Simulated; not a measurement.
We look at the energy of one form of MnPt over another. The value is E(A) − E(B), in meV per atom.

A: MnPt (P1), 32 atoms in the cell; this is a structure built by hand that this text hasn't matched to a measured one; spin state with PBE: moments up on 8 and down on 8 atoms, net moment 0.1 μB a cell, k-point mesh 6×6×6 on the run's own vectors.
```
CELL_PARAMETERS angstrom
      7.82959     0.04951     0.00118
      0.04954     7.84170     0.01120
      0.00129     0.01151     7.65439
ATOMIC_POSITIONS crystal
  Pt 0.98364 0.99574 0.00258
  Pt 0.99488 0.24308 0.25521
  Pt 0.25388 0.99205 0.24356
  Pt 0.25845 0.25067 0.99874
  Mn 0.99581 0.99321 0.49975
  Mn 0.00886 0.25622 0.75259
  Pt 0.24837 0.00412 0.74978
  Mn 0.25403 0.25039 0.49401
  Pt 0.99184 0.50673 0.00773
  Mn 0.01142 0.74955 0.25272
  Pt 0.25893 0.50825 0.24665
  Mn 0.23698 0.75151 0.99214
  Pt 0.00022 0.49702 0.50026
  Pt 0.98645 0.75282 0.74761
  Pt 0.26392 0.49893 0.74769
  Pt 0.25846 0.75073 0.50058
  Mn 0.49711 0.00403 0.99727
  Pt 0.51696 0.25429 0.24378
  Mn 0.74439 0.01004 0.24828
  Mn 0.75919 0.24823 0.99118
  Pt 0.50334 0.00137 0.50728
  Mn 0.49762 0.25385 0.75197
  Mn 0.74743 0.99139 0.75563
  Pt 0.75406 0.24102 0.51891
  Mn 0.49459 0.49868 0.00488
  Mn 0.49242 0.75195 0.23821
  Mn 0.75229 0.48649 0.24846
  Mn 0.75292 0.74934 0.00970
  Mn 0.50793 0.50704 0.49746
  Mn 0.49509 0.75024 0.75979
  Pt 0.73148 0.50277 0.76297
  Pt 0.74704 0.74824 0.47261
```
Directions of the spins with PBE, in the order of the atoms (0 for none): 0 0 0 0 + - 0 + 0 - 0 + 0 0 0 0 + 0 - + 0 - - 0 + - - + + - 0 0.

B: MnPt (P4/mmm), 4 atoms in the cell; spin state with PBE: moments up on 1 and down on 1 atoms, net moment 0.0 μB a cell, k-point mesh 14×12×12 on the run's own vectors.
```yaml
crystal:
  lattice:
    - [0.00000, 0.00000, 3.71813]
    - [3.96669, 0.00000, 0.00000]
    - [0.00000, 3.96669, 0.00000]
  atoms:
    - { symbol: Mn, position: [0.00000, 0.00000, 0.00000] }
    - { symbol: Pt, position: [0.50000, 0.00000, 0.50000] }
    - { symbol: Pt, position: [0.50000, 0.50000, 0.00000] }
    - { symbol: Mn, position: [0.00000, 0.50000, 0.50000] }
```
Directions of the spins with PBE, in the order of the atoms (0 for none): + 0 0 -.

All numbers come from an electronic-structure code, plane waves with PAW, the program's default PAW set, cutoff 420 eV, 500 eV for r2SCAN. The structures are at rest with PBE; other levels are single points on them. Neutral cells; Fermi-Dirac smearing of at most 0.10 eV in the solids, energies taken to zero width. The lattices are those relaxed with PBE, so at other levels the solids can be strained, which adds to the spread. Larger cells are relaxed from a start prepared with the learned potential CHGNet, on a coarser mesh till forces fall under 0.03 eV/Å, which some starts already meet. A dispersion term (D3(BJ), or D4 for r2SCAN) was computed beside these levels and is taken off wherever the name lacks it. The PAW files were made for PBE and serve at the other functionals too. Space groups of crystals are read within 0.01 Å. Static lattices, no vibrational contributions. The structures are the rest points that the relaxations reached, not proven lowest. Spin-orbit coupling is left out. No search over spin orders was made beyond those shown. No phonons were computed, so neither form is shown to be stable against small displacements. The spin orders are those of the cells' starts and needn't be alike or lowest, so part of the difference is magnetic.

Give the value at the level PBE.

203 meV/atom for A less B, so MnPt (P4/mmm) (B) lies lower.

List the value at the remaining levels and say how far they part.


```
Functional  value (meV/atom)  less PBE
----------  ----------------  --------
r2SCAN                   244        41
```

The levels shown span 41 meV/atom, from PBE (203) to r2SCAN (244).
